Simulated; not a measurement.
# ZnS, response to strain

The reference is ZnS in the zinc blende structure (space group F-43m, No. 216).

```xyz
2
Lattice="0.0000 2.7217 2.7217 2.7217 0.0000 2.7217 2.7217 2.7217 0.0000" Properties=species:S:1:pos:R:3 pbc="T T T"
S      4.0826     4.0826     4.0826
Zn     0.0000     0.0000     0.0000
```

Cartesian axes are those of the cell as printed.

Strains are applied to the cell and any free atomic positions relax; under biaxial strain the out-of-plane vector relaxes too.

All numbers come from PBE (PAW; 420 eV plane waves; scalar-relativistic without spin-orbit coupling), earlier PAW set.

Notes on the quantities. pressure: mean of the normal stresses, compression positive.

| case | pressure | band gap | electron mass |
|---|---|---|---|
| base | 0.01 GPa | 2.01 eV | 0.17 mₑ (at Γ) |
| biaxial strain +3.05 %, plane normal [001], relaxed out of plane | -1.65 GPa | 1.77 eV | 0.16 mₑ (at Γ) |
| biaxial strain +0.54 %, plane normal [110], relaxed out of plane | -0.48 GPa | 1.95 eV | 0.17 mₑ (at Γ) |
| biaxial strain −1.70 %, plane normal [111], relaxed out of plane | 1.75 GPa | 2.05 eV | 0.16 mₑ out of plane, 0.18 mₑ in plane (at Γ) |
| isotropic strain −2.27 % | 5.59 GPa | 2.31 eV | 0.18 mₑ (at Γ) |
| isotropic strain −1.06 % | 2.39 GPa | 2.15 eV | 0.17 mₑ (at Γ) |
| uniaxial strain ε_yy = +2.46 % | -1.61 GPa | 1.88 eV | 0.16 mₑ (at Γ) |
| uniaxial strain ε_yy = +2.61 % | -1.70 GPa | 1.87 eV | 0.16 mₑ (at Γ) |
| uniaxial strain ε_zz = +0.65 % | -0.44 GPa | 1.98 eV | 0.17 mₑ (at Γ) |
| tensor shear ε_xy = +0.46 % | 0.01 GPa | 1.99 eV | 0.17 mₑ (at Γ) |

A biaxial case was relaxed in a doubled cell and then solved in the primitive one. Masses are band curvatures over ±0.01 Å⁻¹ around the edge. Whether these cells are dynamically stable was not tested.
